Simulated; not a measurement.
Response to strain in TiB2

The reference is TiB2 (space group P6/mmm, No. 191; a = 3.032 Å, c = 3.224 Å; relaxed with 0.1 eV smearing). Axes: x lies along a and z along c of the hexagonal cell.

Strains are applied to the cell and any free atomic positions relax.

The values are results of Kohn–Sham DFT with the PBE functional, run with PAW and 420 eV plane waves, scalar-relativistic without spin-orbit coupling, not measurements.

Candidates:
(a) tensor shear ε_xz = +0.57 %
(b) tensor shear ε_xz = +2.00 %
(c) tensor shear ε_xz = +1.43 %
(d) tensor shear ε_xz = +1.71 %

Notes on the quantities. energy relative to the base: free energy F.

Question: Order them by energy relative to the base, lowest first.

Answer: (a) tensor shear ε_xz = +0.57 % (+0.9 meV/atom), (c) tensor shear ε_xz = +1.43 % (+5.6 meV/atom), (d) tensor shear ε_xz = +1.71 % (+8.1 meV/atom), (b) tensor shear ε_xz = +2.00 % (+11 meV/atom)

No phonon test of stability was made. The final runs are not spin-polarised.
